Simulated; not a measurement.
We look at the energy of the reaction as written. Reaction: 4 cell B + 1/2 O2 (gas) → cell A. A negative value means that the right-hand side lies lower.

Cell A: a slab of Ru (hcp, P6₃/mmc) cut along (0001), 25 atoms, hexagonal cell of 5.44 Å (25.7 Å²), symmetry P3m1 within 0.02 Å, 11.8 Å thick under 16 Å of vacuum, in-plane vectors held at the crystal's; planes from bottom to top: Ru4 × 6 | O, its two faces unlike (dipole correction applied); added, foreign or displaced atoms, above the top plane: O bound to 3 Ru at 2.02 Å, in the fcc hollow (no Ru of the second plane beneath it), not in the hcp hollow, which O prefers on Ru(0001); spin state with PBE: run without spin, k-point mesh 10×10×1.
```
Ru24O
1.0
    5.44359     0.00000     0.00000
    2.72180     4.71429     0.00000
    0.00000     0.00000    28.07866
Ru O
24 1
Direct
  0.33333   0.33333   0.36123
  0.16683   0.16683   0.28759
  0.33333   0.33333   0.51526
  0.16649   0.16649   0.43775
  0.33333   0.33333   0.66487
  0.16641   0.16641   0.59133
  0.33350   0.83325   0.36098
  0.16683   0.66634   0.28759
  0.33262   0.83369   0.51441
  0.16649   0.66702   0.43775
  0.35850   0.82075   0.66717
  0.16641   0.66718   0.59133
  0.83325   0.33350   0.36098
  0.66634   0.16683   0.28759
  0.83369   0.33262   0.51441
  0.66702   0.16649   0.43775
  0.82075   0.35850   0.66717
  0.66718   0.16641   0.59133
  0.83325   0.83325   0.36098
  0.66667   0.66667   0.28762
  0.83369   0.83369   0.51441
  0.66667   0.66667   0.43745
  0.82075   0.82075   0.66717
  0.66667   0.66667   0.59025
  0.00000   0.00000   0.70634
```

Cell B: a slab of Ru (hcp, P6₃/mmc) cut along (0001), 6 atoms, hexagonal cell of 2.72 Å (6.4 Å²), symmetry P-3m1 within 0.02 Å, 10.6 Å thick under 16 Å of vacuum, in-plane vectors held at the crystal's; planes from bottom to top: Ru × 6; all atoms within 0.5 Å of the crystal's sites, in a cell too small to show a reconstruction; spin state with PBE: run without spin, k-point mesh 19×19×1.
```xyz
6
Lattice="2.7218 0.0000 0.0000 1.3609 2.3571 0.0000 0.0000 0.0000 26.7347" Properties=species:S:1:pos:R:3 pbc="T T T"
Ru     2.7218     1.5714    10.1343
Ru     1.3609     0.7857     8.0748
Ru     2.7218     1.5714    14.4510
Ru     1.3609     0.7857    12.2837
Ru     2.7218     1.5714    18.6598
Ru     1.3609     0.7857    16.6004
```

Reference: an isolated O2 molecule (triplet) in a box of 11 × 11 × 13 Å.

All numbers come from an electronic-structure code, plane waves with PAW, its PAW set soft_1, cutoff 420 eV, 500 eV for r2SCAN. The structures are at rest with PBE, within the held lattices; other levels are single points on them. Neutral cells; Fermi-Dirac smearing of at most 0.10 eV in the solids, energies taken to zero width. The lattices are those relaxed with PBE, so at other levels the solids can be strained, which adds to the spread. Larger cells are relaxed from a start prepared with the learned potential CHGNet till forces fall under 0.03 eV/Å, which some starts already meet. A dispersion term (D3(BJ), or D4 for r2SCAN) was computed beside these levels and is taken off wherever the name lacks it. Space groups of crystals are read within 0.01 Å. No zero-point or thermal terms. The structures are the rest points that the relaxations reached, not proven lowest. No Hubbard U is applied. Values are for these cell sizes. The cells' k-point meshes differ in density, so the last digit is unsettled. Cell A has symmetry P3m1 within 0.02 Å and got no random move, so less symmetric positions, which may lie lower, weren't tried.

### Question
What is the computed value (r2SCAN)?

### Answer
-2.50 eV, for 4 cell B + 1/2 O2 (gas) → cell A.

### Question
How does the value move with the functional?

### Answer
```tsv
Functional	value (eV)	less r2SCAN
PBE	-2.31	0.19
```

The levels shown span 0.19 eV, from r2SCAN (-2.50) to PBE (-2.31).
